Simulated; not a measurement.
Amorphous B₃₂N₃₂Ru

A CHGNet melt-quench gave the starting glass, which DFT then relaxed. N atoms were pushed apart under 1.9 Å during the dynamics, to hinder bonds among them. The hot cell was widened where its pressure passed 15 GPa and was brought back towards the set density. It is the lowest in DFT energy of 2 quenches. It is a model cell: composition and starting density were chosen by hand, and all elements were melted together. No dispersion term was used.

Methods: PBE, scalar-relativistic without spin-orbit coupling; r2SCAN, scalar-relativistic without spin-orbit coupling; HSE06, scalar-relativistic without spin-orbit coupling. Geometry, pressure, stress and energy are those of the PBE run. Its sampling: a 2×2×2 Γ-centred mesh; Fermi-Dirac width 0.01 eV; collinear spin, started from moments on atoms; no Hubbard U, moments started parallel, and no other order was tried (at the end a net moment of 2.0 μB). Other functionals are single points at the zone centre (r2SCAN at 500 eV; exact exchange cut at the cell's faces), free to take moments where seeds were set. In the spin-polarised cell the level spacing at the Fermi energy can part levels of unlike spin. At PBE the levels at the empty edge of the gap are localised (band-tail or defect states), and the nearest spread-out levels lie 1.9 eV apart at the zone centre. So small a spacing is comparable with the bands' dispersion over the mesh, so it is a value of this cell and mesh.

The number of atoms in the cell is 65 and the density (held, not predicted) is 2.22 g/cm³. The volume per atom is 10.31 Å³, the pressure on a 2×2×2 Γ-centred mesh is 0.05 GPa and the largest force and stress component on that mesh (the relaxation ran on one k-point at (1/4, 1/4, 1/4)) is 0.03 eV/Å and 3.1 GPa. The energy relative to bulk hexagonal BN (AA') + hcp Ru (lowest mix at this level among the phases computed, not always the ambient ones) comes out as 60.3 kJ/mol of atoms, the level spacing at the Fermi energy on a 2×2×2 Γ-centred mesh (PBE) is 0.24 eV and the level spacing at the Fermi energy at the zone centre (PBE) comes out as 0.38 eV. The level spacing at the Fermi energy at the zone centre (r2SCAN) is 0.84 eV and the level spacing at the Fermi energy at the zone centre (HSE06) is 1.56 eV. The net moment is 2.00 μB.

Neighbours within B-B 1.97 Å, B-N 1.90 Å, B-Ru 2.53 Å, N-N 1.70 Å, N-Ru 2.39 Å, Ru-Ru 3.21 Å count as bonded. Two cations that share two anions don't count as bonded, nor two that share one unless they lie closer than B-B 1.80 Å, B-Ru 2.46 Å, Ru-Ru 3.12 Å.

- Mean coordination of B by anions: 3.00 (2 with 2, 28 with 3, 2 with 4); 2 close contacts or bonds to cations besides
- Mean coordination of N: 3.09 (29 with 3, 3 with 4)
- Mean coordination of Ru by anions: 3.00 (1 with 3); 2 close contacts or bonds to cations besides
- Mean B-N bond: 1.481 Å (spread 0.069 Å, 96 counted)
- Mean N-Ru bond: 2.100 Å (spread 0.075 Å, 3 counted)

Its density started from a set value of 2.22 g/cm³. The quench (nominally 870 K/ps over its main leg) was far faster than any real one, so the model tends to hold more defects than a real film. A cell of this size samples the disorder only roughly. The volume was held where the preparation left it, at a PBE pressure of 0.1 GPa. Stress components on the final sampling reach 3.1 GPa.
